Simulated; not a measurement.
zinc-blende BP, cell B32P32, at 600 K and a fixed volume of 11.76 Å³/atom (total pressure 3.4 GPa in the classical run, on this k-sampling). These are PBE (plane waves, PAW) values and carry that method's errors. k-points: Γ only. The nuclei were sampled twice by Langevin dynamics: as classical particles (2.5 ps), and as quantum particles by path-integral MD with a ring of 5 beads (0.8 ps). The classical run's thermal shifts were scaled from its mean of 588 K to the target. k_BT = 51.7 meV.

With classical nuclei:

```yaml
kinetic energy of the nuclei (meV/atom): 78
potential energy above the static lattice (meV/atom): 78 ± 1
pressure above the static lattice's (GPa): 1.75 ± 0.02
U_iso of B (mean-square displacement along one axis): 0.0046 Å²
U_iso of P (mean-square displacement along one axis): 0.0041 Å²
"B-P bond: mean and spread (Å)": 1.973, 0.063
shift of the gap at the cell's Γ point from the static lattice (meV): -300  # includes the splitting of degenerate band edges, which a cell this small exaggerates; not the bulk crystal's shift
```

Problem. What do these quantities become with quantum nuclei?

Solution. 
| Property | Result |
|---|---|
| kinetic energy of the nuclei (meV/atom) | 90 |
| potential energy above the static lattice (meV/atom) | 90 ± 1 |
| pressure above the static lattice's (GPa) | 2.13 ± 0.02 |
| U_iso of B (mean-square displacement along one axis) | 0.0051 Å² |
| U_iso of P (mean-square displacement along one axis) | 0.0041 Å² (quantum nuclei should raise it slightly, but the noise of the short run hides this) |
| B-P bond: mean and spread (Å) | 1.974, 0.069 |
| shift of the gap at the cell's Γ point from the static lattice (meV) | -350 |
